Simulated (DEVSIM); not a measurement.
Structure: Schottky contact on p-type In0.49Ga0.51P, at 300 K.

```tsv
layer (left to right)	material	thickness (μm)	Na (cm⁻³)	τn (s)	τp (s)
1	In0.49Ga0.51P	1.40	9.9e16	8.4e-8	8.4e-8
2	In0.49Ga0.51P	10.0	8.2e17	8.4e-8	8.4e-8
```

Left contact: Schottky, work function 4.45 eV, emission velocity 2.4e6 cm/s. Right contact: ohmic. Voltage is applied to the left contact. Recombination: SRH at mid-gap, Auger. Mobility is constant in doping.

The device is made up for the run: typed textbook-type constants, with dimensions and the other settings drawn at random. Values at 300 K.

```
parameter      In0.49Ga0.51P
-------------  -------------
gap (eV)                1.89
affinity (eV)              4
permittivity            11.8
Nc (cm⁻³)               9e17
Nv (cm⁻³)             1.3e19
μn (cm²/Vs)             1500
μp (cm²/Vs)               80
Cn (cm⁶/s)             3e-30
Cp (cm⁶/s)             3e-30
```

DEVSIM, 1D drift-diffusion, Boltzmann statistics, complete ionisation; no tunnelling, impact ionisation, image-force lowering or self-heating. Metal contacts follow the ideal Schottky-Mott rule: no Fermi-level pinning, no interface dipoles.

The doping Na of layer 2 was swept, all else fixed.

| doping Na of layer 2 (cm^-3) | dark forward voltage at 100 A/cm² (V) | potential step across the device at zero bias (V) |
|---|---|---|
| 2.5e16 | 1.495 | 1.278 |
| 8.2e16 | 1.280 | 1.309 |
| 2.5e17 | 1.217 | 1.338 |
| 8.2e17 | 1.194 | 1.369 |
| 2.5e18 | 1.188 | 1.397 |

From the first row to the last the dark forward voltage at 100 A/cm² goes from 1.495 to 1.188. From the first row to the last the potential step across the device at zero bias goes from 1.278 to 1.397.
